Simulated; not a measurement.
## The (111)A surface of zinc-blende InP, In-terminated, 2x2 cell from a buckled start (bottom of the slab: 3 H on 4 bottom sites)

All values below come from PBE (plane waves to 420 eV, PAW).

Slab: 35 atoms, 12.9 Å thick at the start with caps and adatoms (thin: gaps and levels are the slab's own); k 3x3x1, smearing 0.025 eV, dipole-corrected; 8 atoms held, the rest relaxed; no symmetry held; spin-polarised, ending with about 0.8 μB a cell, a value that depends on the mesh; orders that need a larger cell were not tried, no spin-orbit, no U. The slab shows no gap on its mesh. In PBE it is, or lies within 0.01 eV a 1x1 cell of, the lowest of the 2 structures of its composition computed so far; subsurface sites and larger cells were not tried.

| Item | Result |
|---|---|
| work function of the top face | 3.76 eV |
| energy released by relaxation | 1.42 eV |
| cost | very roughly 40 core-minutes |
